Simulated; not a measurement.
For HfSi (model structure, started from the NbAs type, I4₁md, No. 109, 4 atoms in the cell), LDA (plane waves, PAW) gives:

```
Property                   Result
-------------------  ------------
lattice parameter a       3.318 Å
lattice parameter c      13.549 Å
bulk modulus              121 GPa
cohesive energy      6.70 eV/atom
```

**Question.** What does r²SCAN (PAW) give for the same quantities?

**Answer.** 
- lattice constant a: 3.412 Å (rises by 2.8 %)
- lattice parameter c: 13.492 Å (falls by 0.4 %)
- bulk modulus: 117 GPa (shrinks by 3.3 %)
- cohesive energy: 5.76 eV/atom (decreases by 0.94 eV/atom)

Changes are worked out from the printed values.

Unless a cell is named, each level is at its own relaxed cell (LDA 18.65, r²SCAN 19.64 Å³/atom).

Levels without +SOC leave out spin–orbit coupling, which shifts energies and cells of such heavy elements.

Caveats: the bulk modulus is −V dP/dV from two relaxed cells at ±2 % in volume (LDA, r²SCAN). The program's density-functional and Hartree–Fock values are scalar-relativistic unless marked +SOC, with PAW data made under PBE.

A model structure was made by putting elements into a prototype or built by hand; it is no filed structure, need not be a known phase, and can be a saddle point held by its symmetry.
